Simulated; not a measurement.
Response to strain in TiO2

The parent structure is TiO2 in the rutile structure (space group P4_2/mnm, No. 136; a = 4.643 Å, c = 2.964 Å). Axes: x, y, z lie along a, b, c of the conventional cell.

Strains are applied to the cell and any free atomic positions relax.

The values are results of PBE, without spin-orbit coupling, not measurements.

Candidates:
(a) tensor shear ε_xz = +1.00 %
(b) tensor shear ε_xz = +2.00 %
(c) tensor shear ε_xz = +0.67 %

Notes on the quantities. energy relative to the base: free energy F.

Order them by energy relative to the base, highest first.

(b) tensor shear ε_xz = +2.00 % (+6.1 meV/atom), (a) tensor shear ε_xz = +1.00 % (+1.5 meV/atom), (c) tensor shear ε_xz = +0.67 % (+0.7 meV/atom)

No phonon test of stability was made. All final runs are without spin polarisation.
